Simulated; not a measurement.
Starting structure for the (11-20) surface of epsilon TaN in its 1x1 cell (cut with top plane 2 N, bottom plane 3 Ta), outermost plane spacing 0.46 Å in the ideal cut.

```
CELL_PARAMETERS angstrom
      2.92141     0.00000     0.00000
      0.00000     9.05390     0.00000
      0.00000     0.00000    27.50000
ATOMIC_POSITIONS crystal
  Ta 0.00000 0.50000 0.29127
  Ta 0.50000 0.83333 0.29127
  Ta 0.50000 0.16667 0.29127
  N  0.00000 0.00000 0.31172
  N  0.00000 0.69621 0.32857
  N  0.00000 0.30379 0.32857
  Ta 0.00000 0.00000 0.38631
  Ta 0.50000 0.33333 0.38631
  Ta 0.50000 0.66667 0.38631
  N  0.00000 0.50000 0.40676
  N  0.00000 0.19621 0.42361
  N  0.00000 0.80379 0.42361
  Ta 0.00000 0.50000 0.48135
  Ta 0.50000 0.83333 0.48135
  Ta 0.50000 0.16667 0.48135
  N  0.00000 0.00000 0.50180
  N  0.00000 0.69621 0.51865
  N  0.00000 0.30379 0.51865
  Ta 0.00000 0.00000 0.57639
  Ta 0.50000 0.33333 0.57639
  Ta 0.50000 0.66667 0.57639
  N  0.00000 0.50000 0.59684
  N  0.00000 0.19621 0.61369
  N  0.00000 0.80379 0.61369
  Ta 0.00000 0.50000 0.67143
  Ta 0.50000 0.83333 0.67143
  Ta 0.50000 0.16667 0.67143
  N  0.00000 0.00000 0.69188
  N  0.00000 0.69621 0.70873
  N  0.00000 0.30379 0.70873
```

The numbers are results of PBE (plane waves to 420 eV, PAW), not measurements.

Model: 30-atom slab, N15Ta15, 11.5 Å thick at the start, 13x4x1 mesh, Fermi-Dirac 0.1 eV, dipole correction, all atoms relaxed; held to the start's symmetry, so lower structures may exist; no spin, no spin-orbit, no U.

Problem. Which atoms move most when this structure relaxes, how far, and what energy is gained?

Solution. the energy falls by 1.23 eV. Moves over a fifth of the largest (Å, atoms counted from 1):

| atom | Δx | Δy | Δz |
|---|---|---|---|
| N4 | 0.00 | 0.00 | -0.49 |
| Ta2 | 0.00 | -0.01 | 0.18 |
| Ta3 | 0.00 | 0.01 | 0.18 |
| Ta7 | 0.00 | 0.00 | -0.12 |
| N5 | 0.00 | -0.09 | 0.05 |
| N6 | 0.00 | 0.09 | 0.05 |
| N29 | 0.00 | -0.02 | -0.11 |
| N30 | 0.00 | 0.02 | -0.11 |

Path of the relaxation:

```csv
step,E − E_final (eV),largest force component (eV/Å)
1,1.225,2.608
2,0.342,1.451
3,0.172,1.059
4,0.047,0.307
5,0.010,0.193
7,0.000,0.027
8,0.000,0.004
```
